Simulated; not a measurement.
**Sr, response to strain**

Start from Sr in the fcc (Cu type) structure (space group Fm-3m, No. 225; a = 5.923 Å). Axes: x, y, z lie along the cube axes.

Strains are applied to the cell and any free atomic positions relax.

Method: PBEsol, PAW, cutoff 420 eV, scalar-relativistic without spin-orbit coupling.

Notes on the quantities. energy relative to the base: free energy F.

```
variant                      energy relative to the base  shortest interatomic distance
---------------------------  ---------------------------  -----------------------------
base                                          0 meV/atom                        4.188 Å
tensor shear ε_xy = +0.57 %                +0.3 meV/atom                        4.164 Å
tensor shear ε_xy = +1.14 %                +1.0 meV/atom                        4.140 Å
tensor shear ε_xy = +0.86 %                +0.6 meV/atom                        4.152 Å
tensor shear ε_xy = +0.29 %                +0.1 meV/atom                        4.176 Å
tensor shear ε_xy = +2.00 %                +3.2 meV/atom                        4.104 Å
tensor shear ε_xy = +1.43 %                +1.6 meV/atom                        4.128 Å
tensor shear ε_xy = +1.71 %                +2.4 meV/atom                        4.116 Å
```

Stability against distortions was not tested.
